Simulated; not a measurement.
```xyz
5
Lattice="4.1610 0.0000 0.0000 0.0000 4.1610 0.0000 0.0000 0.0000 4.1610" Properties=species:S:1:pos:R:3 pbc="T T T"
Ba     0.0000     0.0000     0.0000
Sn     2.0805     2.0805     2.0805
O      0.0000     2.0805     2.0805
O      2.0805     2.0805     0.0000
O      2.0805     0.0000     2.0805
```

No spin polarisation.

Computed with PBE/PAW, no SOC, earlier PAW set. Γ-centred 8×8×8 mesh, Fermi–Dirac width 0.05 eV.

**Question.** What width of the top valence band does the calculation give?

**Answer.** 0.97 eV.

**Question.** Predict the smallest direct gap.

**Answer.** 1.10 eV.

**Question.** Estimate the gap character.

**Answer.** Indirect, R → Γ.

**Question.** What electron mass (principal values) does the calculation give?

**Answer.** 0.14 mₑ (at Γ).

Load acts through the strain it causes; cell and atoms are relaxed under it. Effective masses come from finite differences of ±0.01 Å⁻¹. One number stands for values within 4 % of each other. Whether these cells are dynamically stable was not tested. The cell was made from BaSnO3 in the cubic perovskite structure (space group Pm-3m, No. 221) by this change: pressure 1.5 GPa.
